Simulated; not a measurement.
The reference is SiC in the zinc blende structure (space group F-43m, No. 216; a = 4.380 Å). Axes: x, y, z lie along the cube axes.

Computed with DFT with PBE, PAW potentials and a 420 eV plane-wave cutoff, no spin-orbit coupling, earlier PAW set.

Base values:

The valence-band top at Γ is 0.00, 0.00, 0.00 eV and the shortest interatomic distance comes out as 1.896 Å.

Modification: tensor shear ε_yz = +3.56 % (engineering shear γ = 0.0712); the atoms relax in the strained cell.

Predict the new energy relative to the base, largest internal atomic displacement, valence-band top at Γ and shortest interatomic distance.

The energy increases by 40 meV/atom; the largest internal atomic displacement comes out as 0.015 Å; the valence-band top at Γ (three highest levels, from the VBM) goes from 0.00, 0.00, 0.00 eV to 0.00, -0.41, -0.67 eV; the shortest interatomic distance falls by 0.027 Å to 1.869 Å.

The levels and masses belong to the bands next to the band gap. Whether these cells are dynamically stable was not tested.
